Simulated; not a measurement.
**What O vacancy, symmetric start does to CaO**

The reference is a 16-atom supercell of CaO in the rock salt structure (space group Fm-3m, No. 225; a = 4.795 Å) at its relaxed geometry.

Modification: a neutral O vacancy, symmetric start, atoms relaxed at fixed cell.

Computed with r2SCAN, no spin-orbit coupling. k-mesh 5×5×5 (Γ-centred); smearing 0.01 eV (Fermi–Dirac).

| quantity | base | changed | shift |
|---|---|---|---|
| pressure | 0.0 GPa | 2.6 GPa | +2.6 GPa |
| energy gained by relaxation | – | 0.05 eV | – |
| largest displacement of a host atom from its site in the perfect cell | – | 0.03 Å | – |
| mean distance from the defect site to its nearest host atoms | 2.40 Å | 2.43 Å | +0.03 Å |

Cost of the whole job for the changed cell (relaxation, final SCF and bands): very roughly 4 core-minutes.

In so small a cell the defect repeats every few ångströms: this is an ordered compound, not a dilute defect. The defect started on the symmetric site and kept its symmetry, so it may sit on a saddle. Seeded moments were not kept for O vacancy. The defect cell is spin-polarised and ends with 0.0 μB.
